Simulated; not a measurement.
## BP, response to strain

The parent structure is BP in the zinc blende structure (space group F-43m, No. 216; a = 4.548 Å). Axes: x, y, z lie along the cube axes.

Strains are applied to the cell and any free atomic positions relax; under biaxial strain the out-of-plane vector relaxes too.

Method: PBE (PAW; 420 eV plane waves; spin-orbit coupling left out).

Notes on the quantities. in-plane stress: mean in-plane stress (compression positive).

```tsv
case	gap character	in-plane stress	volume per atom
base	–	–	11.76 Å³
biaxial strain −3.00 %, plane normal [001], relaxed out of plane	indirect, Γ → k = (0.417, 0.417, 0) in the run's primitive reciprocal basis	+12.7 GPa	11.21 Å³
biaxial strain −2.00 %, plane normal [001], relaxed out of plane	indirect, Γ → k = (0.417, 0.417, 0) in the run's primitive reciprocal basis	+8.2 GPa	11.39 Å³
biaxial strain −1.50 %, plane normal [001], relaxed out of plane	indirect, Γ → k = (0.417, 0.417, 0) in the run's primitive reciprocal basis	+6.0 GPa	11.49 Å³
biaxial strain −1.00 %, plane normal [001], relaxed out of plane	indirect, Γ → k = (0.417, 0.417, 0) in the run's primitive reciprocal basis	+4.0 GPa	11.58 Å³
biaxial strain +0.50 %, plane normal [001], relaxed out of plane	indirect, Γ → k = (0, 0, 0.417) in the run's primitive reciprocal basis	-1.9 GPa	___
biaxial strain +1.50 %, plane normal [001], relaxed out of plane	indirect, Γ → Γ–M (83 % along)	___	12.04 Å³
biaxial strain +2.00 %, plane normal [001], relaxed out of plane	indirect, Γ → k = (0, 0, 0.417) in the run's primitive reciprocal basis	-7.1 GPa	12.13 Å³
biaxial strain +2.50 %, plane normal [001], relaxed out of plane	indirect, Γ → k = (0, 0, 0.417) in the run's primitive reciprocal basis	-8.7 GPa	12.22 Å³
biaxial strain +3.00 %, plane normal [001], relaxed out of plane	indirect, Γ → k = (0, 0, 0.417) in the run's primitive reciprocal basis	-10.3 GPa	12.32 Å³
```

**Question.** Fill in the withheld entries from the trend.

**Answer.** 
- biaxial strain +0.50 %, plane normal [001], relaxed out of plane, volume per atom: 11.85 Å³
- biaxial strain +1.50 %, plane normal [001], relaxed out of plane, in-plane stress: -5.4 GPa

Stability against distortions was not tested. Labels are those of the standard path for the cell's own space group.
